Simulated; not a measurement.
GaSe (P-6m2, No. 187), treated with PBE0 (PAW).

Numerical settings: plane-wave cutoff 460 eV, 9×9×2 k mesh (along the axes of the cell as run), Fermi–Dirac smearing 0.01 eV, scalar-relativistic PAW data made under PBE.

Cell (relaxed with PBEsol):

```cif
data_Ga4Se4
_chemical_formula_sum 'Ga4 Se4'
_space_group_name_H-M_alt 'P 1'
_space_group_IT_number 1
_cell_length_a 3.74687
_cell_length_b 3.74687
_cell_length_c 16.34031
_cell_angle_alpha 90.000
_cell_angle_beta 90.000
_cell_angle_gamma 120.000
loop_
_space_group_symop_operation_xyz
  'x, y, z'
loop_
_atom_site_label
_atom_site_type_symbol
_atom_site_fract_x
_atom_site_fract_y
_atom_site_fract_z
_atom_site_occupancy
Ga1 Ga 0.00000 0.00000 0.07443 1
Ga2 Ga 0.00000 0.00000 0.92557 1
Ga3 Ga 0.66667 0.33333 0.42557 1
Ga4 Ga 0.66667 0.33333 0.57443 1
Se1 Se 0.66667 0.33333 0.85385 1
Se2 Se 0.66667 0.33333 0.14615 1
Se3 Se 0.33333 0.66667 0.64616 1
Se4 Se 0.33333 0.66667 0.35384 1
```

Question: Estimate the band gap that the calculation returns.

Answer: 
band gap: 2.64 eV (on the SCF k mesh)

Note: cell and atoms aren't relaxed at this level (largest force component 0.19 eV/Å, pressure 0.9 GPa); the cell has widely spaced layers and the level no dispersion term, so their spacing and the moduli can rest on weak binding.

Spin–orbit coupling is not included.

Static lattice: no zero-point or thermal effects.
